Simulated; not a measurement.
Cost and result by functional for the adsorption energy of N on monolayer 1H MoS2, one in a 3x3 cell, started at the site 'top S', in the program (plane waves, PAW). Single points on the PBE structure, on one kind of machine; costs are rough ratios of the slab run's core time (references not counted) to the cheapest single point. r2SCAN's cost holds its higher cutoff (500 against 420 eV). Differences are taken against r2SCAN for comparison alone: no measured value is at hand, so the table doesn't rank accuracy. The points keep PBE's geometry, so relaxation under RPBE and r2SCAN themselves is left out.

Set-up: 28 atoms; mesh 2x2x1; 0.01 eV smearing; dipole correction on; 1 atoms held, the rest relaxed; held to the part of the start's symmetry that mesh and held atoms allow; spin-polarised, ending with about 1.0 μB a cell; orders that need a larger cell were not tried, no spin-orbit, no U, no dispersion correction. At the end it is bonded to S. In PBE it is, or lies within 0.03 eV of, the lowest of the starts that converged. These notes are the PBE run's. RPBE: The program's check for a lower electronic state was not made. r2SCAN: The program's check for a lower electronic state was not made. Adsorption energies are against ½ N2(g). A negative adsorption energy means that the adsorbate is more stable on the surface than in its reference.

| functional | relative cost | adsorption energy (eV) | less r2SCAN (eV) |
|---|---|---|---|
| RPBE | 1 | 3.88 | 0.13 |
| r2SCAN | 2 | 3.75 | 0.00 |
| PBE (the relaxed run's value) | – | 3.77 | 0.02 |

The values span 0.13 eV, while the single points' costs differ by a factor of roughly 2. Differences are of unrounded values.

The program is a code for electronic structure.
